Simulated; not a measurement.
Band offset of GaAs/AlAs (0001) on GaAs by the potential line-up, from a (0001) superlattice of 4 layers of GaAs and 10 of AlAs (both in the wurtzite type), in-plane lattice that of GaAs; the cell holds Ga4As14Al10 (GaAs and AlAs held in this type, which need not be the stable form). Offsets are the edge of AlAs less that of GaAs.

Values marked by level come from PBE (plane waves to 420 eV, PAW); HSE06 (plane waves to 420 eV, PAW). Geometries and values that name no level are of the first. Scalar-relativistic, without spin–orbit coupling; PBE gaps are too small against experiment. Its k-point mesh 9×9×1, Fermi–Dirac width 0.01 eV. HSE06 ran on meshes of its own (6×6×3); its edges and gaps are taken over the mesh and over extra points off it, mostly where PBE has its edges.

| quantity (eV) | GaAs | AlAs |
|---|---|---|
| valence edge over the bulk's mean potential (HSE06) | 1.294 | 0.696 |
| conduction edge over the same (HSE06) | 2.304 | 3.088 |

In the superlattice the mean electrostatic potential energy in AlAs lies +0.124 eV against that in GaAs (PBE).

Q: Work out the offsets and the type of alignment.

A: Valence: 0.696 − (1.294) + (+0.124) = -0.47 eV. Conduction: 3.088 − (2.304) + (+0.124) = +0.91 eV. The junction is type I (straddling).
